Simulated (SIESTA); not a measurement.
Variants of one calculation on SrH16O10 (P-1, 27 atoms in the cell)

```
CELL_PARAMETERS angstrom
      5.93870     0.00000     0.00000
      0.16262     6.54881     0.00000
      0.21656     0.34858     6.68079
ATOMIC_POSITIONS crystal
  Sr 0.00000 0.00000 0.00000
  H  0.25176 0.67113 0.67561
  H  0.74824 0.32887 0.32439
  H  0.40868 0.79003 0.80023
  H  0.59132 0.20997 0.19977
  H  0.30905 0.32559 0.34519
  H  0.69095 0.67441 0.65481
  H  0.27865 0.08266 0.31361
  H  0.72135 0.91734 0.68639
  H  0.27083 0.69021 0.35386
  H  0.72917 0.30979 0.64614
  H  0.42714 0.81028 0.20764
  H  0.57286 0.18972 0.79236
  H  0.30443 0.35145 0.68593
  H  0.69557 0.64855 0.31407
  H  0.28396 0.34979 0.92701
  H  0.71604 0.65021 0.07299
  O  0.36933 0.48842 0.50065
  O  0.63067 0.51158 0.49935
  O  0.24527 0.76600 0.78727
  O  0.75473 0.23400 0.21273
  O  0.28484 0.21812 0.24165
  O  0.71516 0.78188 0.75835
  O  0.26694 0.81340 0.25676
  O  0.73306 0.18660 0.74324
  O  0.27663 0.25936 0.81655
  O  0.72337 0.74064 0.18345
```

Base run A: LDA PW92, numerical atomic orbitals DZP, PseudoDojo LDA standard norm-conserving potentials (rewritten from UPF to PSML) (SIESTA), self-consistent single point.

Its settings: XC.functional = LDA; XC.authors = PW92; potentials = PseudoDojo LDA standard; PAO.BasisSize = DZP; PAO.EnergyShift = 0.01 Ry; MeshCutoff = 400 Ry; kgrid.MonkhorstPack = 6 5 5; OccupationFunction = FD; ElectronicTemperature = 0.01 eV; MaxSCFIterations = 150; SCF.Mixer.Method = Broyden; SCF.Mixer.Weight = 0.2; SCF.Mixer.History = 6; SCF.DM.Tolerance = 1.0E-05.

The starting cell comes from a database of computed structures (which also holds hypothetical and non-ambient phases and stackings), without a prior relaxation at this level. Values carry the incompleteness of an atom-centred basis. The basis of the alkali or alkaline-earth atoms may lack their empty d shell, which can raise the gap. In the base run, with a pressure of about -4 GPa the cell is away from its equilibrium volume at this level. In the base run, forces exceed 1 eV/Å.

ΔF is the free energy per atom less that of run A. A dash stands where there is no value to compare (another energy zero or no entropy term, no result, no spin, no clean gap, or a mesh too coarse for one). 

| run | change | ΔF (meV/atom) | pressure (GPa) | largest force (eV/Å) | gap on the mesh (eV) | k-points |
|---|---|---|---|---|---|---|
| A | base | 0.00 | -3.57 | 1.290 | 3.299 | 78 |
| B | kgrid.MonkhorstPack: 6 5 5 → 3 3 3 shifted by 0.5 0.5 0.5 | 0.00 | -3.57 | 1.290 | 3.355 | 18 |
| C | SCF.DM.Tolerance: 1.0E-05 → default; SCF.DM.Converge: default → false; SCF.H.Converge: default → false; SCF.FreeE.Converge: default → true; SCF.FreeE.Tolerance: default → 1.0E-02 eV | 0.20 | -3.56 | 1.261 | 3.343 | 78 |
| D | MeshCutoff: 400 Ry → 300 Ry | 0.00 | -3.57 | 1.294 | 3.299 | 78 |
| E | Charge.Hirshfeld: default → end; Charge.Voronoi: default → end | – | -3.57 | 1.290 | 3.299 | 78 |
| F | PAO.EnergyShift: 0.01 Ry → 0.002 Ry | -84.1 | -2.02 | 1.259 | 3.155 | 78 |

Run B against A: The free energy stays essentially unchanged (within 1 meV/atom), the pressure stays at -3.57 GPa, the largest force stays at 1.290 eV/Å and the gap on the mesh goes from 3.299 to 3.355 eV.

Run C against A: The free energy is nearly the same (within 1 meV/atom), the pressure moves little (-3.57 to -3.56 GPa), the largest force goes from 1.290 to 1.261 eV/Å and the gap on the mesh goes from 3.299 to 3.343 eV.

Run D against A: The free energy is nearly the same (within 1 meV/atom), the pressure stays at -3.57 GPa, the largest force moves little (1.290 to 1.294 eV/Å) and the gap on the mesh stays at 3.299 eV.
